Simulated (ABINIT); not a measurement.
# ABINIT run on SnTe (I4mm, 2 atoms in the cell): self-consistent single point

Computed with PBEsol, norm-conserving pseudopotentials (PseudoDojo nc-sr-04 PBEsol standard) (plane waves; ABINIT).

The input file:

```
# SnTe, PseudoDojo nc-sr-04 PBEsol standard
pp_dirpath "./"
pseudos "Sn.upf, Te.upf"
acell 4.4465702828 4.4465702828 4.4465702828 Angstrom
rprim
         0.0000000000    0.7071067812    0.7071067812
         0.7071067812    0.0000000000    0.7071067812
         0.7071067812    0.7071067812    0.0000000000
natom 2
ntypat 2
znucl 50 52
typat 1 2
xred
         0.0079510000    0.0079510000    0.9920490000
         0.5000000000    0.5000000000    0.5000000000
ecut 41
ixc -116133
occopt 3
tsmear 0.00036749
nband 21
kptopt 1
ngkpt 3 3 3
nshiftk 1
shiftk 0 0 0
nstep 50
tolvrs 1.0e-12
prtwf 0
prtden 0
prtvol 1
enunit 2
```

Output (repeated stretches shortened):

```
 Symmetries : space group I4 m m (#107); Bravais tI (body-center tetrag.)

 -outvars: echo values of preprocessed input variables --------
            acell      8.4028000651E+00  8.4028000651E+00  8.4028000651E+00 Bohr
             ecut      4.10000000E+01 Hartree
           enunit           2
              ixc     -116133
         kptrlatt        3    0    0      0    3    0      0    0    3
          kptrlen      2.52084002E+01
            natom           2
            nband          21
            ngfft          50      50      50
             nkpt           6
            nstep          50
             nsym           8
           ntypat           2
           occopt           3
            rprim      0.0000000000E+00  7.0710678120E-01  7.0710678120E-01
                       7.0710678120E-01  0.0000000000E+00  7.0710678120E-01
                       7.0710678120E-01  7.0710678120E-01  0.0000000000E+00
          spgroup         107
           tolvrs      1.00000000E-12
           tsmear      3.67490000E-04 Hartree
            typat      1  2
             xred      7.9510000000E-03  7.9510000000E-03  9.9204900000E-01
                       5.0000000000E-01  5.0000000000E-01  5.0000000000E-01
            znucl       50.00000   52.00000

== DATASET  1 ==================================================================

 Real(R)+Recip(G) space primitive vectors, cartesian coordinates (Bohr,Bohr^-1):
 R(1)=  0.0000000  5.9416769  5.9416769  G(1)= -0.0841513  0.0841513  0.0841513
 R(2)=  5.9416769  0.0000000  5.9416769  G(2)=  0.0841513 -0.0841513  0.0841513
 R(3)=  5.9416769  5.9416769  0.0000000  G(3)=  0.0841513  0.0841513 -0.0841513
 Unit cell volume ucvol=  4.1952427E+02 bohr^3
 Angles (23,13,12)=  6.00000000E+01  6.00000000E+01  6.00000000E+01 degrees

 getcut: wavevector=  0.0000  0.0000  0.0000  ngfft=  50  50  50
         ecut(hartree)=     41.000   => boxcut(ratio)=   2.06520

12 -116133 3 -1 1630                          pspcod,pspxc,lmax,lloc,mmax
     nproj     2     2     2     2

12 -116133 3 -1 1294                          pspcod,pspxc,lmax,lloc,mmax
     nproj     3     2     2     2

   2.75533860E+03                                ecore*ucvol(ha*bohr**3)

_setup2: Arith. and geom. avg. npw (full set) are    5255.963    5255.954

--- !BeginCycle
solver: {iscf: 7, nstep: 50, nline: 4, wfoptalg: 0, }
tolerances: {tolvrs: 1.00E-12, }
...

     iter   Etot(hartree)      deltaE(h)  residm     vres2
 ETOT  1  -182.59228085665    -1.826E+02 5.484E-01 5.604E+01
 ETOT  2  -183.28894969974    -6.967E-01 9.558E-03 2.232E+01
 ETOT  3  -183.29110470560    -2.155E-03 1.963E-03 2.049E+00
 ETOT  4  -183.29128236528    -1.777E-04 2.338E-03 8.915E-02
 ETOT  5  -183.29129265453    -1.029E-05 6.871E-04 1.396E-02
 ETOT  6  -183.29129482957    -2.175E-06 1.068E-03 4.083E-04
   [... 2 lines left out ...]
 ETOT  9  -183.29129486790    -1.549E-10 1.166E-03 5.204E-08
 ETOT 10  -183.29129486792    -1.148E-11 6.931E-04 1.310E-09
 ETOT 11  -183.29129486792    -1.705E-13 8.539E-04 4.494E-11
 ETOT 12  -183.29129486791     3.951E-12 4.275E-04 3.808E-12
 ETOT 13  -183.29129486792    -4.860E-12 4.736E-04 1.152E-13

 At SCF step   13       vres2   =  1.15E-13 < tolvrs=  1.00E-12 =>converged.

 Cartesian components of stress tensor (hartree/bohr^3)
  sigma(1 1)=  5.10152999E-06  sigma(3 2)=  0.00000000E+00
  sigma(2 2)=  5.10152999E-06  sigma(3 1)=  0.00000000E+00
  sigma(3 3)=  1.33290666E-06  sigma(2 1)=  0.00000000E+00

 ----iterations are completed or convergence reached----

 reduced coordinates (array xred) for    2 atoms
       0.007951000000      0.007951000000      0.992049000000
       0.500000000000      0.500000000000      0.500000000000
 cartesian forces (eV/Angstrom) at end:
    1      0.00000000000000     0.00000000000000     0.03411631655506
    2     -0.00000000000000    -0.00000000000000    -0.03411631655506
 frms,max,avg= 1.9697065E-02 3.4116317E-02   0.000E+00  0.000E+00  1.389E-07 e/A
 length scales=  8.402800065120  8.402800065120  8.402800065120 bohr
              =  4.446570282800  4.446570282800  4.446570282800 angstroms
 Fermi (or HOMO) energy (hartree) =   0.16509   Average Vxc (hartree)=  -0.37274
 Eigenvalues (hartree) for nkpt=   6  k points:
 kpt#   1, nband= 21, wtk=  0.03704, kpt=  0.0000  0.0000  0.0000 (reduced coord)
  -1.21675   -1.21671   -1.21666   -1.21666   -1.21664   -0.65770   -0.65769   -0.65747
  -0.65747   -0.65747   -0.32848   -0.02805    0.06552    0.06582    0.06582    0.26694
   0.26694    0.26782    0.31884    0.31942    0.31942
      occupation numbers for kpt#   1
   2.00000    2.00000    2.00000    2.00000    2.00000    2.00000    2.00000    2.00000
   2.00000    2.00000    2.00000    2.00000    2.00000    2.00000    2.00000    0.00000
   0.00000    0.00000    0.00000    0.00000    0.00000
 prteigrs : prtvol=0 or 1, do not print more k-points.

 Fermi (or HOMO) energy (eV) =   4.49227   Average Vxc (eV)= -10.14280
 Eigenvalues (   eV  ) for nkpt=   6  k points:
 kpt#   1, nband= 21, wtk=  0.03704, kpt=  0.0000  0.0000  0.0000 (reduced coord)
 -33.10940  -33.10849  -33.10694  -33.10694  -33.10634  -17.89694  -17.89672  -17.89058
 -17.89056  -17.89056   -8.93846   -0.76325    1.78281    1.79096    1.79096    7.26379
   7.26379    7.28776    8.67607    8.69189    8.69189
 prteigrs : prtvol=0 or 1, do not print more k-points.

--- !EnergyTerms
comment             : Components of total free energy in Hartree
kinetic             :  1.03741684384725E+02
hartree             :  4.42013498359138E+01
xc                  : -4.61501830687145E+01
Ewald energy        : -1.07727185853548E+02
psp_core            :  6.56776920735129E+00
local_psp           : -1.15268814996247E+02
non_local_psp       : -6.86559143773966E+01
internal            : -1.83291294867917E+02
'-kT*entropy'       :  4.70393181177907E-16
total_energy        : -1.83291294867917E+02
total_energy_eV     : -4.98760978284733E+03
band_energy         : -1.93096335635738E+01
...

-Cartesian components of stress tensor (GPa)         [Pressure= -1.1313E-01 GPa]
- sigma(1 1)=  1.50092169E-01  sigma(3 2)=  0.00000000E+00
- sigma(2 2)=  1.50092169E-01  sigma(3 1)=  0.00000000E+00
- sigma(3 3)=  3.92154613E-02  sigma(2 1)=  0.00000000E+00

 Calculation completed.
```

The run converged in 13 iterations.

The starting cell has typed, rounded lattice constants, without a prior relaxation at this level. Its lattice was rescaled by up to half a per cent. One atom was moved a little off its site on purpose.

Cost on one core of a shared machine: roughly 50 s.
